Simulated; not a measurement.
The parent structure is LiTaO3 (space group R3c, No. 161).

```cif
data_Li2O6Ta2
_chemical_formula_sum 'Li2 Ta2 O6'
_space_group_name_H-M_alt 'P 1'
_space_group_IT_number 1
_cell_length_a 5.47135
_cell_length_b 5.47135
_cell_length_c 5.47135
_cell_angle_alpha 55.981
_cell_angle_beta 55.981
_cell_angle_gamma 55.981
loop_
_space_group_symop_operation_xyz
  'x, y, z'
loop_
_atom_site_label
_atom_site_type_symbol
_atom_site_fract_x
_atom_site_fract_y
_atom_site_fract_z
_atom_site_occupancy
Li1 Li 0.70502 0.70502 0.70502 1
Li2 Li 0.20502 0.20502 0.20502 1
Ta1 Ta 0.98803 0.98803 0.98803 1
Ta2 Ta 0.48803 0.48803 0.48803 1
O1 O 0.62238 0.87180 0.26247 1
O2 O 0.87180 0.26247 0.62238 1
O3 O 0.26247 0.62238 0.87180 1
O4 O 0.76247 0.37180 0.12238 1
O5 O 0.37180 0.12238 0.76247 1
O6 O 0.12238 0.76247 0.37180 1
```

The values are results of r2SCAN (PAW, without spin-orbit coupling), earlier PAW set, not measurements.

Base values:

```
Quantity               Value
-------------------  -------
Lattice parameter a  5.136 Å
```

Modification: a hydrostatic pressure of 0.3 GPa.

Q: How does this affect the lattice parameter a?

A: The lattice parameter a falls by 0.0044 Å, from 5.136 Å to 5.131 Å.

Load acts through the strain it causes; cell and atoms are relaxed under it. Stability against distortions was not tested.
